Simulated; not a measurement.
# MgTe: response to strain

Base system: MgTe in the wurtzite structure (space group P6_3mc, No. 186; a = 4.561 Å, c = 7.412 Å).

Strains are applied to the cell and any free atomic positions relax.

Calculations: PBEsol/PAW, no SOC.

Notes on the quantities. energy relative to the base: free energy F.

| variant | band gap | electron mass | energy relative to the base | volume per atom |
|---|---|---|---|---|
| base | 2.39 eV | 0.15 mₑ along c, 0.17 mₑ across (at Γ) | 0 meV/atom | 33.39 Å³ |
| isotropic strain −3.00 % | 2.81 eV | 0.16 mₑ along c, 0.18 mₑ across (at Γ) | +33 meV/atom | 30.47 Å³ |
| isotropic strain −2.40 % | 2.72 eV | 0.16 mₑ along c, 0.18 mₑ across (at Γ) | +21 meV/atom | 31.04 Å³ |
| isotropic strain −1.80 % | 2.63 eV | 0.16 mₑ along c, 0.18 mₑ across (at Γ) | +12 meV/atom | 31.62 Å³ |
| isotropic strain −1.20 % | 2.55 eV | 0.16 mₑ along c, 0.17 mₑ across (at Γ) | +5.0 meV/atom | 32.20 Å³ |
| isotropic strain −0.60 % | 2.47 eV | 0.16 mₑ along c, 0.17 mₑ across (at Γ) | +1.2 meV/atom | 32.79 Å³ |

With Te present, leaving out spin-orbit coupling can change the band edges. Masses are band curvatures over ±0.01 Å⁻¹ around the edge. No phonon test of stability was made.
